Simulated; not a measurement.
A geometry from early in the relaxation of Pt on the 1x1 (110) surface of rutile TiO2 (cut with top plane O), one in a 2x1 cell, started at the site 'over O at depth 1.2 Å'.

Host crystal: rutile TiO2, with a band gap (PBE, scalar-relativistic without spin-orbit coupling).

```yaml
crystal:
  lattice:
    - [5.92763, 0.00000, 0.00000]
    - [0.00000, 6.56689, 0.00000]
    - [0.00000, 0.00000, 31.50000]
  atoms:
    - { symbol: O, position: [0.00000, 0.00000, 0.29869] }
    - { symbol: O, position: [0.50000, 0.00000, 0.29869] }
    - { symbol: O, position: [0.25000, 0.68846, 0.33664] }
    - { symbol: O, position: [0.75000, 0.68846, 0.33664] }
    - { symbol: O, position: [0.25000, 0.31154, 0.33664] }
    - { symbol: O, position: [0.75000, 0.31154, 0.33664] }
    - { symbol: Ti, position: [0.00000, 0.50000, 0.34831] }
    - { symbol: Ti, position: [0.50000, 0.50000, 0.34831] }
    - { symbol: Ti, position: [0.25000, 0.00000, 0.33246] }
    - { symbol: Ti, position: [0.75000, 0.00000, 0.33246] }
    - { symbol: O, position: [0.00000, 0.00000, 0.38055] }
    - { symbol: O, position: [0.50000, 0.00000, 0.38055] }
    - { symbol: O, position: [0.00000, 0.50000, 0.40535] }
    - { symbol: O, position: [0.50000, 0.50000, 0.40535] }
    - { symbol: O, position: [0.25000, 0.19592, 0.44574] }
    - { symbol: O, position: [0.75000, 0.19592, 0.44574] }
    - { symbol: O, position: [0.25000, 0.80408, 0.44574] }
    - { symbol: O, position: [0.75000, 0.80408, 0.44574] }
    - { symbol: Ti, position: [0.00000, 0.00000, 0.43812] }
    - { symbol: Ti, position: [0.50000, 0.00000, 0.43812] }
    - { symbol: Ti, position: [0.25000, 0.50000, 0.45163] }
    - { symbol: Ti, position: [0.75000, 0.50000, 0.45163] }
    - { symbol: O, position: [0.00000, 0.50000, 0.48751] }
    - { symbol: O, position: [0.50000, 0.50000, 0.48751] }
    - { symbol: O, position: [0.00000, 0.00000, 0.51249] }
    - { symbol: O, position: [0.50000, 0.00000, 0.51249] }
    - { symbol: O, position: [0.25000, 0.69592, 0.55426] }
    - { symbol: O, position: [0.75000, 0.69592, 0.55426] }
    - { symbol: O, position: [0.25000, 0.30408, 0.55426] }
    - { symbol: O, position: [0.75000, 0.30408, 0.55426] }
    - { symbol: Ti, position: [0.00000, 0.50000, 0.56188] }
    - { symbol: Ti, position: [0.50000, 0.50000, 0.56188] }
    - { symbol: Ti, position: [0.25000, 0.00000, 0.54837] }
    - { symbol: Ti, position: [0.75000, 0.00000, 0.54837] }
    - { symbol: O, position: [0.00000, 0.00000, 0.59465] }
    - { symbol: O, position: [0.50000, 0.00000, 0.59465] }
    - { symbol: O, position: [0.00000, 0.50000, 0.61945] }
    - { symbol: O, position: [0.50000, 0.50000, 0.61945] }
    - { symbol: O, position: [0.25000, 0.18846, 0.66336] }
    - { symbol: O, position: [0.75000, 0.18846, 0.66336] }
    - { symbol: O, position: [0.25000, 0.81154, 0.66336] }
    - { symbol: O, position: [0.75000, 0.81154, 0.66336] }
    - { symbol: Ti, position: [0.00000, 0.00000, 0.65169] }
    - { symbol: Ti, position: [0.50000, 0.00000, 0.65169] }
    - { symbol: Ti, position: [0.25000, 0.50000, 0.66754] }
    - { symbol: Ti, position: [0.75000, 0.50000, 0.66754] }
    - { symbol: O, position: [0.00000, 0.50000, 0.70131] }
    - { symbol: O, position: [0.50000, 0.50000, 0.70131] }
    - { symbol: Pt, position: [0.25000, 0.18846, 0.73877] }
```

Model: 49-atom slab, 12.7 Å thick at the start under the adsorbate, 4x3x1 mesh, Fermi-Dirac 0.01 eV, dipole correction, one frame; start symmetry kept, larger cells not searched; spin-polarised, no spin-orbit, no U, no dispersion correction.

### Question
Which of the free atoms feel forces over three tenths of the largest in PBE, and what are they? Held atoms (counted from 1): 1, 2, 3, 4, 5, 6, 7, 8, 9, 10, 11, 12, 13, 14, 15, 16, 17, 18, 19, 20, 21, 22, 23, 24.

### Answer


```tsv
atom	Fx (eV/Å)	Fy	Fz
Pt49	0.00	-0.04	-1.51
Ti43	-0.68	-0.47	0.49
Ti44	0.68	-0.47	0.49
O39	0.00	0.50	0.80
Ti45	0.00	0.47	-0.15
```
